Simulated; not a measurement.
Start of a relaxation of Ru 2H with hex-I2 stacking, 14 layers:

```xyz
14
Lattice="2.7219 0.0000 0.0000 -1.3610 2.3573 0.0000 0.0000 0.0000 30.0565" Properties=species:S:1:pos:R:3 pbc="T T T"
Ru     0.0000     0.0000     0.0000
Ru     0.0000     1.5715     2.1469
Ru     0.0000     0.0000     4.2938
Ru     0.0000     1.5715     6.4407
Ru     0.0000     0.0000     8.5876
Ru     0.0000     1.5715    10.7345
Ru     0.0000     3.1430    12.8814
Ru     0.0000     0.0000    15.0282
Ru     0.0000     3.1430    17.1751
Ru     0.0000     0.0000    19.3220
Ru     0.0000     3.1430    21.4689
Ru     0.0000     0.0000    23.6158
Ru     0.0000     3.1430    25.7627
Ru     0.0000     1.5715    27.9096
```

Computed with PBE (plane waves to 420 eV, PAW). No spin–orbit coupling; the runs are not spin-polarised. Its k-point mesh 27×27×3, Fermi–Dirac width 0.1 eV.

Held fixed: cell quantities a, b, gamma; free forces relaxed under 0.01 eV/Å.

Task: What does it relax into, and how much energy is released?

Result: The energy falls by 0.076 eV, and the end has space group P6_3/mmc, which the start had and the run cannot lower.

```xyz
14
Lattice="2.7219 0.0000 0.0000 -1.3610 2.3573 0.0000 0.0000 0.0000 30.2127" Properties=species:S:1:pos:R:3 pbc="T T T"
Ru     0.0000     0.0000     0.0322
Ru     0.0000     1.5715     2.1589
Ru     0.0000     0.0000     4.3161
Ru     0.0000     1.5715     6.4733
Ru     0.0000     0.0000     8.6000
Ru     0.0000     1.5715    10.7490
Ru     0.0000     3.1430    12.9896
Ru     0.0000     0.0000    15.1386
Ru     0.0000     3.1430    17.2653
Ru     0.0000     0.0000    19.4224
Ru     0.0000     3.1430    21.5796
Ru     0.0000     0.0000    23.7063
Ru     0.0000     3.1430    25.8553
Ru     0.0000     1.5715    28.0959
```
